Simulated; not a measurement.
## ZnS: response to strain

Start from ZnS in the wurtzite structure (space group P6_3mc, No. 186; a = 3.8453 Å, c = 6.3052 Å). Axes: x lies along a and z along c of the hexagonal cell.

Strains are applied to the cell and any free atomic positions relax.

The values are results of PBE (plane waves to 420 eV, PAW, no spin-orbit coupling), not measurements.

```csv
change,shortest interatomic distance,largest internal atomic displacement,hole mass,electron mass
base,2.357 Å,–,–,"0.16 mₑ along c, 0.18 mₑ across (at Γ)"
uniaxial strain ε_xx = +0.60 %,2.360 Å,–,"0.17 mₑ along y, 1.7 mₑ across (at Γ)","0.16 mₑ along z, 0.18 mₑ across (at Γ)"
uniaxial strain ε_xx = +1.20 %,2.364 Å,0.011 Å,"0.17 mₑ along y, 1.7 mₑ across (at Γ)","0.16 mₑ along z, 0.18 mₑ across (at Γ)"
uniaxial strain ε_xx = +1.80 %,2.367 Å,0.016 Å,"1.6 mₑ along x, 0.17 mₑ along y, 1.7 mₑ along z (at Γ)","0.16 mₑ along z, 0.17 mₑ across (at Γ)"
uniaxial strain ε_xx = +2.40 %,2.370 Å,0.021 Å,"0.17 mₑ along y, 1.7 mₑ across (at Γ)","0.16 mₑ along z, 0.17 mₑ across (at Γ)"
uniaxial strain ε_xx = +3.00 %,2.374 Å,0.026 Å,"0.17 mₑ along y, 1.7 mₑ across (at Γ)","0.16 mₑ along z, 0.17 mₑ across (at Γ)"
```

The levels and masses belong to the bands next to the band gap. Masses are band curvatures over ±0.01 Å⁻¹ around the edge. No phonon test of stability was made.

The program is a first-principles code.
